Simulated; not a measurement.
A set of related cells and their band gap.

Cell A: BaZrSe3 (Pnma), 20 atoms in the cell; this is a structure built by hand that this text hasn't matched to a measured one, k-point mesh 5×5×4 on the run's own vectors.
```
CELL_PARAMETERS angstrom
      0.00000     0.00000     7.26672
      7.51334     0.00000     0.00000
      0.00000    10.45077     0.00000
ATOMIC_POSITIONS crystal
  Ba 0.98247 0.43408 0.25000
  Ba 0.51753 0.93408 0.25000
  Ba 0.01753 0.56592 0.75000
  Ba 0.48247 0.06592 0.75000
  Zr 0.00000 0.00000 0.00000
  Zr 0.50000 0.50000 0.50000
  Zr 0.00000 0.00000 0.50000
  Zr 0.50000 0.50000 0.00000
  Se 0.07274 0.00522 0.25000
  Se 0.42726 0.50522 0.25000
  Se 0.92726 0.99478 0.75000
  Se 0.57274 0.49478 0.75000
  Se 0.20164 0.29684 0.53754
  Se 0.29836 0.79684 0.96246
  Se 0.79836 0.70316 0.03754
  Se 0.70164 0.20316 0.46246
  Se 0.79836 0.70316 0.46246
  Se 0.70164 0.20316 0.03754
  Se 0.20164 0.29684 0.96246
  Se 0.29836 0.79684 0.53754
```

Cell B: BaZrSe3 (Pnma), 20 atoms in the cell; this is a cell whose start was taken from, or built on, an entry of a structure database, and that this text hasn't matched to a measured one, k-point mesh 8×4×3 on the run's own vectors.
```yaml
crystal:
  lattice:
    - [0.00000, -4.05631, 0.00000]
    - [-9.13458, 0.00000, 0.00000]
    - [0.00000, 0.00000, -15.06174]
  atoms:
    - { symbol: Ba, position: [0.25000, 0.93409, 0.32548] }
    - { symbol: Ba, position: [0.75000, 0.06591, 0.67452] }
    - { symbol: Ba, position: [0.75000, 0.56591, 0.82548] }
    - { symbol: Ba, position: [0.25000, 0.43409, 0.17452] }
    - { symbol: Zr, position: [0.75000, 0.83611, 0.05917] }
    - { symbol: Zr, position: [0.25000, 0.16389, 0.94083] }
    - { symbol: Zr, position: [0.25000, 0.66389, 0.55917] }
    - { symbol: Zr, position: [0.75000, 0.33611, 0.44083] }
    - { symbol: Se, position: [0.25000, 0.66880, 0.99457] }
    - { symbol: Se, position: [0.75000, 0.33120, 0.00543] }
    - { symbol: Se, position: [0.75000, 0.83120, 0.49457] }
    - { symbol: Se, position: [0.25000, 0.16880, 0.50543] }
    - { symbol: Se, position: [0.75000, 0.97625, 0.89509] }
    - { symbol: Se, position: [0.25000, 0.02375, 0.10491] }
    - { symbol: Se, position: [0.25000, 0.52375, 0.39509] }
    - { symbol: Se, position: [0.75000, 0.47625, 0.60491] }
    - { symbol: Se, position: [0.75000, 0.71439, 0.21341] }
    - { symbol: Se, position: [0.25000, 0.28561, 0.78659] }
    - { symbol: Se, position: [0.25000, 0.78561, 0.71341] }
    - { symbol: Se, position: [0.75000, 0.21439, 0.28659] }
```

Cell C: BaZrSe3 (P6₃/mmc), 10 atoms in the cell; this is a cell whose start was taken from, or built on, an entry of a structure database, and that this text hasn't matched to a measured one, k-point mesh 6×6×6 on the run's own vectors.
```
CELL_PARAMETERS angstrom
      0.00000     0.00000     6.43524
      7.21053     0.00000     0.00000
     -3.60526     6.24450     0.00000
ATOMIC_POSITIONS crystal
  Ba 0.25000 0.66667 0.33333
  Ba 0.75000 0.33333 0.66667
  Zr 0.00000 0.00000 0.00000
  Zr 0.50000 0.00000 0.00000
  Se 0.75000 0.82798 0.65597
  Se 0.25000 0.17202 0.34403
  Se 0.25000 0.17202 0.82798
  Se 0.75000 0.82798 0.17202
  Se 0.75000 0.34403 0.17202
  Se 0.25000 0.65597 0.82798
```

All numbers come from an electronic-structure code, plane waves with PAW, the program's default PAW set, cutoff 420 eV for HSE06 and 500 eV for r2SCAN. The structures are at rest with r2SCAN; other levels are single points on them. HSE06 runs on coarser k-point meshes (A 3×3×2, B 5×3×2, C 3×4×4), which for A and B give the r2SCAN gaps of the finer ones within 0.03 eV; for C this wasn't tested. Neutral cells; Fermi-Dirac smearing of at most 0.05 eV in the solids, energies taken to zero width. The lattices are those relaxed with r2SCAN, so at other levels the solids can be strained. Larger cells are relaxed on a coarser mesh till forces fall under 0.03 eV/Å, which some starts already meet. The structures are the rest points that the relaxations reached, not proven lowest. Spin-orbit coupling is left out. A dispersion term ran beside these levels; it doesn't touch the electrons. Gaps are highest filled to lowest empty Kohn-Sham level on the run's k-point mesh, states of defects and surfaces included; edges off the mesh make the true gap smaller, and under 0.08 eV counts as none; a gap is called direct where the least direct separation is within 0.02 eV of it.

**Question.** Give the band gap (eV) at the level HSE06, cell by cell.

**Answer.** 
```
cell  HSE06
----  -----
A      1.37
B      1.01
C      none
```

With HSE06 the value is lowest for C and highest for A.
